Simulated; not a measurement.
Base system: CuI in the zinc blende structure (space group F-43m, No. 216; a = 5.9393 Å).

The change: a hydrostatic pressure of 4.5 GPa.

Levels (PAW): PBEsol (420 eV, no spin-orbit coupling); PBEsol+SOC (420 eV, with spin-orbit coupling).

The geometry is relaxed with PBEsol.

| Quantity | Value |
|---|---|
| PBEsol valence-band top at Γ | 0.00, 0.00, 0.00 eV |
| PBEsol band gap | 1.40 eV |

### Question
What does PBEsol+SOC give at this geometry for the valence-band top at Γ, band gap and hole mass?

### Answer
The valence-band top at Γ (three highest Kramers pairs, from the VBM) becomes 0.00, 0.00, -0.55 eV (PBEsol: 0.00, 0.00, 0.00 eV); the band gap falls by 0.19 eV to 1.21 eV; the hole mass (degenerate bands, along [100]) comes out as 0.17, 0.78 mₑ (at Γ). The threefold valence maximum splits by Δso ≈ 0.55 eV.

Single points use the geometry relaxed with PBEsol. Differences between runs with and without spin-orbit coupling are approximate. With I present, leaving out spin-orbit coupling can change the band edges. Load acts through the strain it causes; cell and atoms are relaxed under it. Masses are band curvatures over ±0.01 Å⁻¹ around the edge. Whether these cells are dynamically stable was not tested. Tetrahedral semiconductors of this kind turn to denser phases somewhere between about 1 and 50 GPa; those were not computed, so compressed cells here can lie past the real transition. The runs without spin-orbit coupling are not spin-polarised.
